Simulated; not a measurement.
Structures of equal composition on the (111)B surface of zinc-blende ZnSe (Se plane on top): 2x2 Se adatom at H3; 2x2 Se adatom at T1. The slabs share one bottom face, and each structure is named by its start. These are constructed structures in small cells; real faces may alloy, dewet or reconstruct in larger ones, and not all known structures of the face are among them. Slabs of about 14 Å with all that they carry, Fermi-Dirac smearing of 0.025 eV. Bottom of the slabs: H caps. Relaxed from the named starts with such symmetry as they have, on meshes of like density; energies extrapolated to zero smearing; no spin-orbit coupling, no U. Spin-polarised runs, if any, are marked in brackets, and their order is one that fits the cell; the others ran without spin.

Host crystal: zinc-blende ZnSe, with a band gap (PBE, scalar-relativistic without spin-orbit coupling).

Computed with PBE (plane waves to 420 eV, PAW).

Task: Put the candidates in order of energy per 1x1 cell, lowest first, for PBE.

Result: 2x2 Se adatom at T1 (0.000 eV, no gap over 0.04 eV on the mesh), 2x2 Se adatom at H3 (0.047 eV, gap 0.39 eV on the mesh)
